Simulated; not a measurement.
Here is the system:

```xyz
2
Lattice="5.0310 0.0000 0.0000 2.5155 4.3570 0.0000 2.5155 -1.4523 3.8992" Properties=species:S:1:pos:R:3 pbc="T T T"
Ba     0.0000     0.0000     0.0000
Te     2.5155     1.4523     1.9496
```

No spin polarisation.

Level of theory: Kohn–Sham DFT with the PBEsol functional, run with PAW and 420 eV plane waves, no spin-orbit coupling. Settings: 8×8×8 k-points, 0.05 eV Fermi–Dirac smearing.

Predict the in-plane stress and hole mass.

The mean in-plane stress (compression positive) is -1.1 GPa and the hole mass is 0.23 mₑ out of plane, 0.53 mₑ in plane (at Γ).

Spin-orbit coupling, missing from the scalar runs, can matter with Te. The levels and masses belong to the bands next to the band gap. The cells carry an imposed strain or load. Effective masses come from finite differences of ±0.01 Å⁻¹. No phonon test of stability was made. The cell was made from BaTe in the rock salt structure (space group Fm-3m, No. 225) by this change: biaxial strain +2.50 %, plane normal [111], relaxed out of plane.
